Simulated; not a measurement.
## Hypothetical CsCl type FeAs: magnetic orders

The parent structure is FeAs in the CsCl type structure (space group Pm-3m, No. 221; a = 3.043 Å; ferromagnetic; a hypothetical phase, not in the database extracts checked).

Each order is relaxed in cell and atoms; arrows give the starting signs on the magnetic atoms. The orders with q = (0, 1/2, 1/2) and (0, 0, 1/2) relax to tetragonal cells, while the others stay cubic, so the energies of these two include the tetragonal strain as well as the change of magnetic order.

Method: r2SCAN (PAW, without spin-orbit coupling).

Notes on the quantities. energy relative to the base: σ→0; to 0.01 eV only: unlike meshes or grids.

```csv
variant,energy relative to the base,largest site moment,shortest interatomic distance
base,0.00 eV/atom,2.68 μB,2.635 Å
non-magnetic,+0.25 eV/atom,–,2.524 Å
"↑↓ start, q = (0, 1/2, 1/2), 4 atoms",+0.04 eV/atom,2.62 μB,2.634 Å
"↑↓ start, q = (0, 0, 1/2), 4 atoms",-0.03 eV/atom,2.96 μB,2.671 Å
"↑↓ start, q = (1/2, 1/2, 1/2), 4 atoms",+0.07 eV/atom,2.83 μB,2.680 Å
```

Other magnetic orders, which the real material may have, were not ruled out. No phonon test of stability was made. Spin-polarised in the final run: base, ↑↓ start, q = (0, 1/2, 1/2), 4 atoms, ↑↓ start, q = (0, 0, 1/2), 4 atoms and ↑↓ start, q = (1/2, 1/2, 1/2), 4 atoms; the other runs are not. The non-magnetic run lies above all the magnetic ones, so this phase is magnetic at this level.
